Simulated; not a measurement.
The complex Cu vacancy + F interstitial in fcc Cu (the Cu site; off centre in the vacancy) and its isolated parts, neutral cells.

These are PBE, PAW (plane waves to 420 eV) values and carry that method's errors. Set-up: 32-site cell; 6×6×6 shifted k-points; no Hubbard U; energies good to tenths of an eV; the relaxation kept the symmetry of the starting site. The lone F interstitial sits in the octahedral void (six Cu neighbours); a lower site elsewhere would reduce the binding energy. In the complex, F sits only 0.23 Å from the emptied Cu site, so it is nearly a substitutional F. The reference for F is the F2 molecule.

```
defect                       charge  E_f, elements as references (eV)
---------------------------  ------  --------------------------------
Cu vacancy                        0                              1.11
F interstitial                    0                              0.51
Cu vacancy + F interstitial       0                             -0.51
```

Binding energy, the parts less the complex: 1.11 + 0.51 − (-0.51) = 2.13 eV, bound.
